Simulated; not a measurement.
Consider PbClF (space group P4/nmm, No. 129; a = 4.068 Å, c = 7.193 Å). Axes: x, y, z lie along a, b, c of the conventional cell.

The values are results of PBEsol (PAW, scalar-relativistic without spin-orbit coupling), not measurements.

Strains are applied to the cell and any free atomic positions relax; under stress the whole cell relaxes.

One change was made to it. Results:

The volume per atom shrinks by 0.09 Å³ to 19.75 Å³; the energy rises by 1.1 meV/atom; the electron mass changes from 0.31 mₑ along k, 0.50 mₑ across (at Z) to 0.32 mₑ along k, 0.50 mₑ across (at Z).

Task: What was done to the base?
A) uniaxial strain ε_yy = +3.26 %
B) isotropic strain +0.53 %
C) uniaxial stress, 1 GPa compression along x
D) uniaxial stress, 1 GPa tension along z

Result: C, uniaxial stress, 1 GPa compression along x. For comparison, the electron mass in the other runs: uniaxial strain ε_yy = +3.26 % gives 0.32 mₑ along k, 0.52 mₑ across (at Z); uniaxial stress, 1 GPa tension along z gives 0.35 mₑ along k, 0.49 mₑ across (at Z); isotropic strain +0.53 % gives 0.32 mₑ along k, 0.51 mₑ across (at Z).

With Pb present, leaving out spin-orbit coupling can change the band edges. The levels and masses belong to the bands next to the band gap. Effective masses come from finite differences of ±0.01 Å⁻¹. Along k means along the line from Γ to the band edge. Stability under load was not tested beyond the relaxation.
